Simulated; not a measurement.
The parent structure is ZnCu2GeS4 (space group I-4, No. 82; a = 5.2666 Å, c = 10.4851 Å).

It is then changed as follows: every Ge is replaced by Re; the structure is relaxed again.

Levels (PAW): PBEsol (420 eV, scalar-relativistic without spin-orbit coupling); PBEsol+SOC (420 eV, with spin-orbit coupling).

The geometry is relaxed with PBEsol.

| Quantity | Value |
|---|---|
| PBEsol pressure | 0.0 GPa |

With PBEsol+SOC at the same geometry, the pressure goes from zero to 0.3 GPa.

Single points use the geometry relaxed with PBEsol. The spin-orbit shifts are approximate. Whether these cells are dynamically stable was not tested. As relaxed here, ZnCu2ReS4 is a hypothetical phase, not in the database extracts checked. The runs without spin-orbit coupling are not spin-polarised. An odd electron count without spin: ZnCu2ReS4. ZnCu2ReS4 has a high density of states at the Fermi level and may be magnetic at this level.
